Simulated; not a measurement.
Formation energy of the neutral V_N + V_Ta in TaN (rock salt, Fm-3m): levels of theory

This concerns the formation energy of the neutral V_N + V_Ta in TaN (rock salt, Fm-3m). Reaction: 31 TaN (rock salt) → cell A.

A: a supercell of 64 sites of TaN (rock salt, Fm-3m) with one empty N site amid 6 Ta; one empty Ta site amid 6 N; the closest two of these centres are 6.6 Å apart; atoms over 4.5 Å from these centres sit 0.11 Å off their sites on average, so the host itself has distorted; partly filled levels (a metallic host or states in the gap) with PBE; spin state with PBE: run without spin.

Method: PAW, neutral cells at 0 K with nuclei at rest, on structures from PBE. The program runs with its PAW set soft_1. Other levels take these structures. The lattices are those relaxed with PBE, so at other levels the solids can be strained, which adds to the spread. Larger cells are relaxed from a start prepared with the learned potential CHGNet, on a coarser mesh till forces fall under 0.03 eV/Å, which some starts already meet. A dispersion term (D3(BJ), or D4 for r2SCAN) was computed beside these levels and is taken off wherever the name lacks it. Space groups of crystals are read within 0.01 Å. The runs are scalar-relativistic, without spin-orbit coupling. Mesh and cell size may move defect energies by 0.1 eV or more. The host distorts throughout a defect's cell, so the value holds the energy of that distortion too. Cell A has symmetry P4mm within 0.02 Å and got no random move, so less symmetric positions, which may lie lower, weren't tried. The ideal host is held by its symmetry; this phase can be unstable at 0 K, and cells of lower symmetry may take up part of its distortion.

```json
[
 {"Level": "PBE", "value (eV)": "-5.22"},
 {"Level": "PBE+D3(BJ)", "value (eV)": "(withheld)"},
 {"Level": "LDA", "value (eV)": "-3.28"},
 {"Level": "PBEsol", "value (eV)": "-3.96"},
 {"Level": "RPBE", "value (eV)": "-5.86"},
 {"Level": "r2SCAN+D4", "value (eV)": "-6.32"}
]
```

**Question.** Complete the blanks.

**Answer.** 
- PBE+D3(BJ), value (eV): -4.31

The levels shown span 3.04 eV, from r2SCAN+D4 (-6.32) to LDA (-3.28).

Rough cost of one single point on TaN (rock salt), against PBEsol's on the same shared machine and with each level's own mesh and cutoff: r2SCAN about 3 times.
